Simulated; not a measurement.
The reference is a 24-atom supercell of W$_{2}$C (space group P-3m1, No. 164; a = 3.009 Å, c = 4.623 Å) at its relaxed geometry.

The values are results of DFT with PBEsol-D3(BJ), PAW potentials and a 420 eV plane-wave cutoff, spin-orbit coupling left out, not measurements.

Before the change:

Pressure: 0.0 GPa

It is then changed as follows: one C atom is replaced by Te, atoms relaxed at fixed cell.

**Question.** Predict the new largest displacement of a host atom from its site in the perfect cell and pressure.

**Answer.** The largest displacement of a host atom from its site in the perfect cell amounts to 0.42 Å; the pressure goes from zero to 25.7 GPa.

Small neutral supercell, no image correction; dilute-limit values will differ. No symmetry-breaking start was tried, so stability is untested.
